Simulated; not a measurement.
A structure of (Au,Pd) alloy cell Au3Pd (face-centred cubic start) off equilibrium:

```
CELL_PARAMETERS angstrom
     -0.00001     0.00026     8.21764
      8.21757    -0.00024    -0.00001
     -0.00024     8.21817     0.00026
ATOMIC_POSITIONS crystal
  Pd 0.00058 0.49972 0.99958
  Au 0.00347 0.74649 0.24665
  Pd 0.24983 0.74971 0.99929
  Au 0.00203 0.99887 0.99703
  Au 0.00340 0.25337 0.24944
  Au 0.00349 0.49834 0.50205
  Pd 0.00077 0.74917 0.75032
  Au 0.24974 0.25511 0.99799
  Pd 0.24977 0.49987 0.24974
  Au 0.24853 0.74776 0.50061
  Pd 0.49939 0.49975 0.99944
  Au 0.49658 0.74654 0.24683
  Au 0.75171 0.74678 0.99820
  Au 0.00201 0.00159 0.50290
  Pd 0.00078 0.25073 0.75054
  Au 0.24970 0.00028 0.24944
  Pd 0.24973 0.25054 0.50055
  Au 0.24836 0.49856 0.75327
  Au 0.49804 0.00030 0.99832
  Au 0.49659 0.25338 0.24941
  Au 0.49647 0.49712 0.50073
  Au 0.49773 0.74769 0.75312
  Au 0.75025 0.25319 0.99699
  Au 0.75027 0.49975 0.24709
  Au 0.75142 0.74917 0.50169
  Au 0.24847 0.00169 0.75056
  Au 0.49797 0.00278 0.50175
  Pd 0.49923 0.25077 0.75056
  Au 0.75029 0.00026 0.24944
  Au 0.75027 0.25085 0.50291
  Au 0.75166 0.49849 0.75300
  Au 0.75144 0.00139 0.75056
```

Level of theory: PBE (plane waves to 420 eV, PAW). No spin–orbit coupling. Its k-point mesh 5×5×5, Fermi–Dirac width 0.05 eV.

Q: What forces act on the atoms (eV/Å, in the order given), and what is the pressure?

A: 
```tsv
atom	Fx	Fy	Fz
Pd1	0.074	-0.034	0.118
Au2	-0.055	-0.063	0.065
Pd3	-0.148	0.006	-0.065
Au4	-0.017	-0.032	0.010
Au5	0.031	-0.001	0.039
Au6	-0.056	0.036	0.016
Pd7	-0.041	0.065	0.035
Au8	0.096	-0.002	0.002
Pd9	0.033	-0.123	-0.001
Au10	-0.004	0.023	-0.005
Pd11	0.015	0.009	-0.088
Au12	-0.053	-0.036	-0.044
Au13	-0.014	-0.032	0.046
Au14	0.039	-0.001	0.021
Pd15	0.025	0.005	0.028
Au16	0.010	-0.004	-0.009
Pd17	0.002	0.040	-0.005
Au18	0.000	0.096	-0.049
Au19	0.040	-0.017	0.002
Au20	0.045	-0.026	-0.039
Au21	-0.053	0.038	-0.031
Au22	-0.038	0.035	-0.023
Au23	-0.027	0.002	-0.006
Au24	-0.004	-0.006	-0.004
Au25	-0.020	0.011	-0.002
Au26	0.044	-0.028	-0.003
Au27	0.032	0.027	-0.029
Pd28	0.016	-0.003	-0.023
Au29	0.005	-0.011	0.007
Au30	0.023	0.032	0.003
Au31	-0.001	-0.022	0.032
Au32	0.002	0.015	0.001
```

Pressure: -0.78 GPa.
